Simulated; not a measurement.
Data:

```yaml
crystal:
  lattice:
    - [3.99809, 0.00000, 0.00000]
    - [0.00000, 3.99809, 0.00000]
    - [0.00000, 0.00000, 3.91334]
  atoms:
    - { symbol: Nb, position: [0.50000, 0.50000, 0.42376] }
    - { symbol: K, position: [0.00000, 0.00000, 0.92211] }
    - { symbol: O, position: [0.50000, 0.50000, 0.92024] }
    - { symbol: O, position: [0.50000, 0.00000, 0.41994] }
    - { symbol: O, position: [0.00000, 0.50000, 0.41994] }
```

No spin polarisation.

Level of theory: plane-wave PAW DFT at the PBEsol level (unnamed code 420 eV), no spin-orbit coupling. Settings: 8×8×8 k-points, 0.05 eV Fermi–Dirac smearing.

### Question
Predict the band gap and gap character.

### Answer
```json
{
 "band_gap": "1.52 eV",
 "gap_character": "indirect, A → Γ"
}
```

Load acts through the strain it causes; cell and atoms are relaxed under it. Stability under load was not tested beyond the relaxation. The cell was made from KNbO3 (space group P4mm, No. 99) by this change: uniaxial stress, 8 GPa compression along z. This is not the structure that KNbO3 has at room temperature and ambient pressure.
